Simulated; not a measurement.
Consider MoSe₂ in the 2H-MoS2 type structure (space group P6_3/mmc, No. 194; a = 3.305 Å, c = 13.096 Å; layered, stacked along the Cartesian z axis). Axes: x lies along a and z along c of the hexagonal cell.

All numbers come from r2SCAN+rVV10, PAW, 500 eV (without spin-orbit coupling).

One thing is altered: the cell is scaled by 1.0133 in all directions; the atoms relax in the strained cell.

Task: Predict the stress tensor and what it implies for the stiffness.

Result: Stress of the strained cell less that of the base (GPa, compression positive):
```
  -2.99    0.00    0.00
   0.00   -2.99    0.00
   0.00    0.00   -0.75
```

Then B = −ΔP/(ΔV/V₀) with ΔV/V₀ = 0.0404 gives secant stiffness values (nonlinear terms included at this strain): B (at held cell shape, above the free-shape value) ≈ 55 GPa.

As a check, the harmonic strain energy −½ V₀ Δσ:ε is 5.8 meV/atom; the computed energy rise is 6.1 meV/atom.

No phonon test of stability was made.
